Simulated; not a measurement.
Terminations of the (111) surface of fcc Au, measured from the surface 'clean 1x1'. Atoms come from or go to: Au: fcc Au, Co: hcp Co, ferromagnetic, Cu: fcc Cu, In: tetragonal indium, Pt: fcc Pt, Re: hcp Re, Se: trigonal Se, Sn: beta tin, Ta: bcc Ta, Zn: hcp Zn, Zr: hcp Zr. ΔE is the energy of forming the row's surface from that one (negative: more stable at these reservoirs); the vacuum level's shift is aligned on the shared bottom. No zero-point or thermal terms. These are constructed structures in small cells; real faces may alloy, dewet or reconstruct in larger ones, and not all known structures of the face are among them. Slabs of about 12 Å with all that they carry, Fermi-Dirac smearing of 0.1 eV. Bottom of the slabs: a bare face, its two planes held. Relaxed from the named starts with such symmetry as they have, on meshes of like density; energies extrapolated to zero smearing; no spin-orbit coupling, no U. Spin-polarised runs, if any, are marked in brackets, and their order is one that fits the cell; the others ran without spin. A dash marks a value that is undefined for that row (no clear gap, or no work function of a gapped slab) or was not read reliably on its mesh.

Computed with PBE (plane waves to 420 eV, PAW).

| surface | atoms added per 1x1 | ΔE per 1x1 (eV) | shift of the vacuum level (eV) | work function (eV) |
|---|---|---|---|---|
| p(2x2) layer of Se, one a cell, on the site that continues the host's stacking | +0.25 Se | -0.16 | -0.16 | 5.03 |
| a layer of Zr in place of the second plane | -1 Au, +1 Zr | -0.64 | -1.07 | 4.08 |
| one row in 4 of the top plane missing | -0.25 Au | 0.11 | -0.14 | 5.06 |
| a pseudomorphic layer of In in the other hollow | +1 In | -0.10 | -1.45 | 3.74 |
| a layer of Cu in place of the second plane | -1 Au, +1 Cu | [?] | -0.39 | 4.85 |
| p(2x2), one Au site of the top plane empty | -0.25 Au | [?] | -0.12 | 5.09 |
| a pseudomorphic layer of Zn in the host's stacking | +1 Zn | [?] | -0.69 | 4.50 |
| a pseudomorphic layer of Co in the host's stacking [spin, 1.9 μB a cell] | +1 Co | 1.39 | -0.45 | 4.72 |
| a layer of Pt in place of the third plane | -1 Au, +1 Pt | 0.08 | -0.03 | 5.14 |
| a layer of Ta in place of the second plane | -1 Au, +1 Ta | 0.08 | -0.75 | 4.41 |
| a pseudomorphic layer of Re in the host's stacking | +1 Re | 2.13 | 0.42 | 5.60 |
| a layer of Sn in place of the second plane | -1 Au, +1 Sn | [?] | -0.10 | 5.12 |

Task: Fill in the missing entries.

Result: 
- a layer of Cu in place of the second plane, ΔE per 1x1 (eV): -0.03
- p(2x2), one Au site of the top plane empty, ΔE per 1x1 (eV): 0.12
- a pseudomorphic layer of Zn in the host's stacking, ΔE per 1x1 (eV): -0.07
- a layer of Sn in place of the second plane, ΔE per 1x1 (eV): 0.26
